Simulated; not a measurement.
**Step by step: reaction energy**

This concerns the reaction energy. Reaction: 1/2 SnO2 (rutile) + H2 (gas) → 1/2 Sn (white tin) + H2O (gas). The sign is products less reactants.

SnO2 (rutile, P4₂/mnm), 6 atoms in the cell. Conventional cell: a = b = 4.827 Å, c = 3.238 Å, α = β = γ = 90.00°.

Setting: static, neutral cells (PAW) whose structures rest at the PBE level. The program runs with its default PAW set. Other levels take these structures. The lattices are those relaxed with PBE, so at other levels the solids can be strained, which adds to the spread. A dispersion term (D3(BJ), or D4 for r2SCAN) was computed beside these levels and is taken off wherever the name lacks it. Spin-orbit coupling is left out.

Total energies of the cells in eV, at zero smearing width. They compare only within one column; the weights balance every element.

```
cell            atoms  weight           PBE          RPBE
--------------  -----  ------  ------------  ------------
Sn (white tin)      2      +1  -12048.34329  -12065.43330
SnO2 (rutile)       6      −1  -14317.96937  -14341.96241
H2O (gas)           3      +4    -599.22149    -601.38341
H2 (gas)            2      −4     -31.74439     -32.07150
```

PBE: (-12048.34329) − (-14317.96937) + 4 × (-599.22149) − 4 × (-31.74439) = -0.282 eV; dividing by 4 gives -0.07 eV.

RPBE: (-12065.43330) − (-14341.96241) + 4 × (-601.38341) − 4 × (-32.07150) = -0.719 eV; dividing by 4 gives -0.18 eV.

What follows from the PBE value: Per mole of the reaction as written, -0.071 eV × 96.485 = -6.9 kJ.
